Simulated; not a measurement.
# Input and output of a self-consistent single point for Ni₃Fe (Pm-3m, 4 atoms in the cell) (unnamed code)

Level of theory: PBE, PAW files (plane waves; the unnamed code).

This input was run:

Unnamed-code input:
```yaml
# Ni3Fe
crystal:
  lattice:
    - [3.55000000, 0.00000000, 0.00000000]
    - [0.00000000, 3.55000000, 0.00000000]
    - [0.00000000, 0.00000000, 3.55000000]
  atoms:
    - { symbol: Fe, position: [0.00000000, 0.00000000, 0.00000000], spin: 3.0 }
    - { symbol: Ni, position: [0.00000000, 0.50000000, 0.50000000], spin: 0.5 }
    - { symbol: Ni, position: [0.50000000, 0.00000000, 0.50000000], spin: 0.5 }
    - { symbol: Ni, position: [0.50000000, 0.50000000, 0.00000000], spin: 0.5 }
basis:
  ecutwfc: 420.0
kpoints:
  mp_grid: { grid: [8, 8, 8] }
hamiltonian:
  xc: pbe
  pseudopotentials: { paw: { folder: ./paw }, kind: paw }
magnetization:
  spin_polarized: true
scf:
  occupations: { method: fermi_dirac, width: 0.1 }
output:
  forces: true
  eigenvalues: true
  stress: true
```

Output, abridged:

```
WARN dft: RAYON_NUM_THREADS=1 ignored (pool sized by the plan → 1); use --threads N
Pseudopotentials: kind: paw
Pseudopotential: Fe, paw, valence charge 16
Pseudopotential: Ni, paw, valence charge 18
Crystal: 4 atoms, lattice volume = 44.739 Å³
Basis set: ecut = 420 eV, 895 PW (Γ), exchange–correlation on 48×48×48 points (8 copies of the dense FFT grid, shifted against one another)
Bands: 45, of which v1, the nominal top of the filled ones, is band 35 counted from 1 (34 counted from 0)
Symmetry: 48 space group operations
Space group: Pm-3m (ITA 221), of the structure as read, at distance tolerance 3.6e-5 Å
Magnetic group: BNS 221.92 (UNI 1594), of the structure as read, at distance tolerance 3.6e-5 Å
k-points: 35 of 512
Initial density: superposition of atomic densities (chi_scale 0.1, normalization cell)
Starting moments: Σ|m| = 4.5 μB on 4 of 4 sites
Initial wavefunctions: pseudopotential atomic-orbital guess
Eigensolver: davidson
Functional: x = pbe(κ = 0.804, μ = 0.2195149727645171), c = pbe(β = 0.06672455060314922)
SCF iter   1: F=—  HF=-21998.003829 eV  |F-HF|=—  |Δ(HF+E_count)|=         —  Δρ=1.02e-1 (↑2.83e-2 ↓1.02e-1)  dr2=2.60e0  dr2_m=1.39e0  M=5.252 μB ∫|m|=5.480 μB  β_m=0.30  ethr=3.10e-3  ⟨swp⟩=5.6  Hψ=10102  notcnv=0  defer=29
Mixer restart at iter 1: flushing history
all-band conjugate gradients solve this SCF's bands
preconditioner: auto → Kerker (q_TF=auto, 2.940 Å⁻¹)
spin=Collinear: Kerker preconditioning applied to the charge; magnetization (m = ρ↑ − ρ↓) channel mixes plain (no charge-response kernel on spin).
SCF iter   2: F=—  HF=-21997.600840 eV  |F-HF|=—  |Δ(HF+E_count)|=   4.03e-1  Δρ=4.56e-2 (↑3.71e-2 ↓4.56e-2)  dr2=3.41e-1  dr2_m=6.29e-1  M=5.184 μB ∫|m|=5.475 μB  β_m=0.42  ethr=3.10e-3  ⟨swp⟩=2.3  Hψ=4649  notcnv=0  defer=102
SCF iter   3: F=—  HF=-21999.098946 eV  |F-HF|=—  |Δ(HF+E_count)|=    1.50e0  Δρ=2.06e-2 (↑2.06e-2 ↓1.73e-2)  dr2=4.57e-2  dr2_m=1.37e-1  M=5.096 μB ∫|m|=5.467 μB  β_m=0.56  ethr=4.87e-4  ⟨swp⟩=2.4  Hψ=5049  notcnv=0  defer=102
SCF iter   4: F=—  HF=-21999.966840 eV  |F-HF|=—  |Δ(HF+E_count)|=   8.68e-1  Δρ=1.88e-2 (↑1.23e-2 ↓1.88e-2)  dr2=3.10e-1  dr2_m=7.00e-3  M=4.912 μB ∫|m|=5.363 μB  β_m=0.55  ethr=6.53e-5  ⟨swp⟩=2.4  Hψ=6050  notcnv=0  defer=108
SCF iter   5: F=—  HF=-22000.019151 eV  |F-HF|=—  |Δ(HF+E_count)|=   5.23e-2  Δρ=8.42e-3 (↑7.86e-3 ↓8.42e-3)  dr2=8.47e-2  dr2_m=1.03e-3  M=4.901 μB ∫|m|=5.363 μB  β_m=0.71  ethr=6.53e-5  ⟨swp⟩=2.1  Hψ=5179  notcnv=0  defer=110
SCF iter   6: F=—  HF=-22000.067103 eV  |F-HF|=—  |Δ(HF+E_count)|=   4.80e-2  Δρ=4.17e-3 (↑1.41e-3 ↓4.17e-3)  dr2=5.64e-3  dr2_m=1.68e-3  M=4.861 μB ∫|m|=5.340 μB  β_m=0.86  ethr=6.53e-5  ⟨swp⟩=2.0  Hψ=5325  notcnv=0  defer=110
SCF iter   7: F=—  HF=-22000.070676 eV  |F-HF|=—  |Δ(HF+E_count)|=   3.57e-3  Δρ=1.81e-3 (↑4.55e-4 ↓1.81e-3)  dr2=2.08e-3  dr2_m=2.90e-4  M=4.855 μB ∫|m|=5.344 μB  β_m=0.86  ethr=8.06e-6  ⟨swp⟩=2.3  Hψ=5033  notcnv=0  defer=110
SCF iter   8: F=—  HF=-22000.070234 eV  |F-HF|=—  |Δ(HF+E_count)|=   4.42e-4  Δρ=1.38e-3 (↑4.86e-4 ↓1.38e-3)  dr2=9.09e-4  dr2_m=9.45e-5  M=4.852 μB ∫|m|=5.342 μB  β_m=0.93  ethr=2.97e-6  ⟨swp⟩=2.2  Hψ=4647  notcnv=0  defer=110
SCF iter   9: F=—  HF=-22000.070425 eV  |F-HF|=—  |Δ(HF+E_count)|=   1.90e-4  Δρ=5.88e-4 (↑1.28e-4 ↓5.88e-4)  dr2=1.64e-4  dr2_m=2.44e-5  M=4.851 μB ∫|m|=5.341 μB  β_m=0.96  ethr=1.30e-6  ⟨swp⟩=2.0  Hψ=3831  notcnv=0  defer=110
SCF iter  10: F=—  HF=-22000.070451 eV  |F-HF|=—  |Δ(HF+E_count)|=   2.64e-5  Δρ=2.88e-4 (↑1.10e-4 ↓2.88e-4)  dr2=4.80e-5  dr2_m=3.62e-6  M=4.851 μB ∫|m|=5.341 μB  β_m=0.91  ethr=2.34e-7  ⟨swp⟩=1.6  Hψ=3715  notcnv=0  defer=110
SCF iter  11: F=—  HF=-22000.070447 eV  |F-HF|=—  |Δ(HF+E_count)|=   3.91e-6  Δρ=6.16e-5 (↑4.27e-5 ↓6.16e-5)  dr2=2.64e-6  dr2_m=7.68e-8  M=4.851 μB ∫|m|=5.341 μB  β_m=0.68  ethr=6.85e-8  ⟨swp⟩=2.0  Hψ=4260  notcnv=0  defer=110
SCF iter  12: F=—  HF=-22000.070446 eV  |F-HF|=—  |Δ(HF+E_count)|=   7.38e-7  Δρ=1.89e-5 (↑1.12e-5 ↓1.89e-5)  dr2=2.42e-7  dr2_m=1.08e-8  M=4.851 μB ∫|m|=5.341 μB  β_m=0.84  ethr=3.78e-9  ⟨swp⟩=2.3  Hψ=4355  notcnv=0  defer=110
SCF iter  13: F=—  HF=-22000.070447 eV  |F-HF|=—  |Δ(HF+E_count)|=   1.09e-7  Δρ=7.48e-6 (↑3.80e-6 ↓7.48e-6)  dr2=3.42e-8  dr2_m=2.54e-9  M=4.851 μB ∫|m|=5.341 μB  β_m=0.92  ethr=3.45e-10  ⟨swp⟩=2.1  Hψ=4066  notcnv=0  defer=110
SCF iter  14: F=-22000.070447 eV  HF=-22000.070447 eV  |F-HF|=1.21e-8  |Δ(HF+E_count)|=   1.14e-8  Δρ=3.85e-6 (↑1.29e-6 ↓3.85e-6)  dr2=1.12e-8  dr2_m=7.20e-10  M=4.851 μB ∫|m|=5.341 μB  ethr=4.88e-11  ⟨swp⟩=7.5  Hψ=11785  notcnv=0
SCF 1 converged in 14 iterations: F = -22000.070447 eV  dr2 = 1.12e-8
SCF converged after 14 iterations
Magnetization: 4.8508 μB (37.4254 up, 32.5746 down)
Absolute magnetization: 5.3470 μB (∫|ρ↑−ρ↓|, with the PAW one-centre terms)
Spin contamination: 0.1069 ħ² per cell (⟨S²⟩ above its minimum at these occupations)
Per-site moments (μB) at R_I (Å): [(2.915298648869654, 1.0354694927000505), (0.6959609484644764, 1.0354694927000505), (0.6959609484644778, 1.0354694927000505), (0.6959609484644765, 1.0354694927000505)]
Free energy (F): -22000.070447 eV
Harris-Foulkes:  -22000.070447 eV  (|F-HF|=1.21e-8)
Internal energy: -21999.962781 eV  (E = F + TS)
E sigma→0 (E₀):  -22000.016614 eV
Entropy (-TS):   -0.107665 eV (-26.916 meV/atom)
Fermi energy:    17.962147 eV
--- Per-component energies (eV) ---
  E_band       = -1102.322895
  E_kinetic    = 1345.900811
  E_local      = -10469.356054  (includes V_loc(G=0)·N_el)
  E_nonlocal   = -63.608167
  E_hartree    = 5390.627533
  E_xc         = -448.891469
  E_vxc        = -578.517525  (∫ρ·V_xc dr)
  E_paw        = -6350.075945  (= ΣΔE_a)
  E_vpaw       = -2118.004171  (= ΣTr[D̂ρ^β])
  E_aug_tail   = 0.001039  (compensation charges beyond the density's cutoff)
  E_ewald      = -11404.560529
  E_smearing   = -0.107665  (= −TS)
  E_closure    = 0.000000  (closes the sum)
  Σ components = -22000.070447   (vs F -22000.070447, Δ=0.00e0)
--- Forces (eV/Å), atoms counted from 1 ---
  atom   1  Fe    -0.00000000     0.00000000    -0.00000000
   [... zero for the other atoms too ...]
  max |Σ_I F_I| component: 2.71e-28 eV/Å
--- Stress (GPa, compression-positive) ---
       -0.694408       0.000000       0.000000
        0.000000      -0.694408       0.000000
        0.000000       0.000000      -0.694408
  P = ⅓ Tr σ = -0.6944 GPa (-6.944 kbar)
  The stress holds the Pulay correction. Without it, at fixed plane waves, as pw.x and ABINIT print it: P = -0.8327 GPa
--- Band table (eV; the first three rows and the last of 70) ---
  k-point 0 ↑: bands = ["-85.8065", "-85.7766", "-85.7766", "-71.1757", "-46.2396", "-46.2396", "-46.2396", "-46.1744", "-46.1744", "-46.1744", "-46.0974", "-46.0974", "-46.0974", "-37.2065", "-37.2065", "-37.2065", "8.8237", "12.6631", "12.6631", [...]
  k-point 1 ↑: bands = ["-85.8055", "-85.7776", "-85.7766", "-71.1757", "-46.2367", "-46.2367", "-46.2351", "-46.1752", "-46.1752", "-46.1746", "-46.1023", "-46.0995", "-46.0995", "-37.2073", "-37.2066", "-37.2066", "9.0252", "12.7232", "12.7577", [...]
  k-point 2 ↑: bands = ["-85.8026", "-85.7804", "-85.7765", "-71.1757", "-46.2290", "-46.2290", "-46.2225", "-46.1777", "-46.1777", "-46.1751", "-46.1156", "-46.1046", "-46.1046", "-37.2093", "-37.2068", "-37.2068", "9.6148", "12.7960", "13.0068", [...]
  k-point 34 ↓: bands = ["-84.8791", "-84.8791", "-84.8791", "-67.8004", "-45.3882", "-45.3599", "-45.3599", "-45.3599", "-45.2412", "-45.2412", "-45.2412", "-45.2128", "-45.2128", "-33.9136", "-33.9136", "-33.9136", "13.5050", "13.5050", "13.5050", [...]
```

The run converged in 14 iterations.

The starting cell has typed, rounded lattice constants, without a prior relaxation at this level. The magnetic order is the one reached from the typed start; others were not searched systematically. The unnamed code's pressure includes its estimate of the finite-basis (Pulay) stress.
